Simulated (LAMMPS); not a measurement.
Pressure dependence of CdTe (zinc blende) at 810 K, from the crystal.

Model: classical MD, pair style sw, file CdTe.sw, run in LAMMPS.

| P (GPa) | state | volume | coordination number of Cd by Te |
|---|---|---|---|
| 0 | crystal; no diffusion seen in 30 ps | 35.2004 ± 0.0007 Å³/atom | 4.00 (counted to 4.06 Å) |
| 2 | crystal; no diffusion seen in 30 ps | 32.8819 ± 0.0009 Å³/atom | 4.00 (counted to 3.86 Å) |
| 5 | crystal; no diffusion seen in 30 ps | 30.3701 ± 0.0008 Å³/atom | 4.00 (counted to 3.78 Å) |

Caution (rows 2; 5): a run this short can hold a crystal over, or a liquid under, the potential's own melting point, which these runs don't give. It can also hold zinc blende where another crystal is stable: under pressure real CdTe turns to six-coordinated rock salt, already below 5 GPa at room temperature, so the fourfold coordination at 5 GPa is that of the starting structure and doesn't show which phase is stable.

Estimate the isothermal bulk modulus at zero pressure. A parabola P(ln V) through the three points gives −dP/d ln V = 25 GPa at zero pressure.

States go by the mean squared displacement: a species diffuses where it passes 1.5 Å², still rises and gives D over 1e-6 cm²/s; a crystal has left its structure where atoms lie 0.35 Å off their sites on average or a cubic box changes its shape by 3 %, or the axial ratios of another lie 8 % off the starting cell's, which the potential's own relaxation can also do.

Errors shown are sampling errors alone.
